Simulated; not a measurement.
Step 1 of the relaxation of Al on the Si site + N on the C site in 3C silicon carbide, charge 0: positions (Å) and forces (eV/Å). Computed with PBE, PAW (plane waves to 420 eV). 2×2×2 shifted k-points, no spin polarisation. The relaxation began from host sites, with small random moves.

```
64
Lattice="8.7600 0.0000 0.0000 0.0000 0.0000 -8.7600 0.0000 8.7600 0.0000" Properties=species:S:1:pos:R:3:forces:R:3 pbc="T T T"
Al    -0.0251    -0.0421    -0.0346    0.2061    1.1710    1.9611
Si    -0.0020     2.1859    -2.2498   -0.8763   -0.4469    1.6002
Si     2.2319     2.2134    -0.0360   -1.6225   -0.7760    1.1743
Si     2.1632    -0.0179    -2.1394    1.0845    0.5627   -1.1245
C      1.0516     3.3045    -1.1315    0.5891   -0.1992    0.5354
C      1.0762     1.0844    -3.3410    0.5438   -0.5971    1.5922
C      3.3352     1.0772    -1.0674   -1.2724   -0.1361   -0.3560
C      3.2871     3.2792    -3.2915   -0.1971    0.0227    0.3070
Si    -0.0474     4.4036     0.0282    0.9405   -0.5924   -0.8844
Si    -0.0379     6.5997    -2.1542    1.0629   -1.0984   -1.6067
Si     2.1805     6.5658    -0.0591    1.2428   -0.1897    1.5111
Si     2.1813     4.3778    -2.1910    0.0918   -0.4909   -0.1975
N      1.0718     7.6457    -1.0431    1.4906   -1.1841   -2.2585
C      1.1394     5.4485    -3.3155   -1.0428    1.1137    1.0903
C      3.3059     5.4189    -1.0918   -0.9350    1.5069   -0.4998
C      3.3220     7.6220    -3.2654   -1.6801    0.6483    0.0384
Si     0.0177    -0.0553    -4.3650   -0.4829    1.9377   -0.8720
Si    -0.0058     2.1376    -6.5986    0.7238    0.5772    0.4270
Si     2.1971     2.1845    -4.3795    0.1285    0.1572   -0.4840
Si     2.1808    -0.0446    -6.5309   -0.2821    1.7693   -0.6077
C      1.0925     3.2769    -5.4718   -0.1735    0.1209   -0.2421
C      1.0886     1.0655    -7.6131    1.6176    0.5491   -0.7571
C      3.2836     1.1018    -5.4693    0.1623   -0.5238    0.1358
C      3.2876     3.2767    -7.6628    0.2047    0.4297   -0.1280
Si     0.0012     4.3720    -4.3840    0.0117   -0.1294   -0.0829
Si     0.0169     6.5263    -6.5325   -0.6247    1.5277   -1.2102
Si     2.1865     6.5619    -4.3818    0.2310    0.2595   -0.0517
Si     2.1985     4.3781    -6.5678   -0.0431   -0.3060   -0.2068
C      1.0599     7.7052    -5.4477    0.9739   -1.9495   -0.3068
C      1.1294     5.5104    -7.6991   -0.7583   -0.4375    0.3450
C      3.2784     5.4768    -5.4809    0.1708    0.1289   -0.0266
C      3.3040     7.6841    -7.6114   -0.7754   -0.6000   -1.4820
Si     4.4069    -0.0022     0.0536   -0.0566   -0.0958   -0.7319
Si     4.3784     2.1965    -2.1960    0.5809   -0.4118   -0.1120
Si     6.5677     2.1535     0.0476    0.3224    0.4566   -1.4145
Si     6.5921    -0.0541    -2.2035   -0.5857    1.8864    0.6371
C      5.4752     3.2760    -1.0948    0.1513    0.2032    0.2736
C      5.4774     1.0903    -3.2777    0.1438   -0.1857   -0.3568
C      7.6392     1.0666    -1.0489   -0.5076    1.2833   -2.8220
C      7.6677     3.2907    -3.2914   -0.1688    0.1265   -0.2906
Si     4.3755     4.3748    -0.0057    0.6803   -0.3911    0.6930
Si     4.3781     6.5668    -2.1818    0.5327   -0.4639    0.1979
Si     6.6241     6.5725     0.0259   -1.9576    0.0622   -0.7119
Si     6.5787     4.3816    -2.1882   -0.5428   -0.6588   -0.4273
C      5.4337     7.6941    -1.1274    0.8405   -1.1074    0.8765
C      5.4798     5.4685    -3.2810    0.0787    0.1674   -0.0030
C      7.6559     5.4836    -1.1537    0.3595    0.3586    1.5293
C      7.7110     7.6800    -3.3205   -0.6936   -0.9754    1.2861
Si     4.3724    -0.0046    -4.3788    0.3818    0.4539    0.1965
Si     4.3883     2.1877    -6.5727   -0.2548   -0.1057    0.1334
Si     6.5717     2.1918    -4.3887   -0.2004   -0.2334    0.2988
Si     6.6236     0.0099    -6.5450   -0.9493   -0.5816   -0.7919
C      5.4687     3.2871    -5.4689    0.1310    0.1144   -0.1619
C      5.4741     1.0990    -7.6730    0.2307   -0.1764    1.2179
C      7.6730     1.0936    -5.4711    0.1386   -0.1613    0.4873
C      7.6673     3.2851    -7.6563   -0.2230   -0.0149    0.1090
Si     4.3742     4.3848    -4.3751    0.0945   -0.1122   -0.1574
Si     4.3826     6.5772    -6.5747    0.4929   -0.5088    0.2431
Si     6.5710     6.5617    -4.3834   -0.1039   -0.0635   -0.1664
Si     6.5774     4.3749    -6.5693   -0.4134    0.0775    0.0296
C      5.4802     7.6667    -5.4678    0.0322    0.0522    0.0976
C      5.4791     5.4748    -7.6730    0.0018   -0.1679   -0.0651
C      7.6713     5.4785    -5.4804   -0.0161   -0.5152    0.4729
C      7.6125     7.6485    -7.6888    0.7700   -1.1366    2.1003
```

The cell's energy here lies 2.14 eV above the relaxed end, reached after 4 steps.
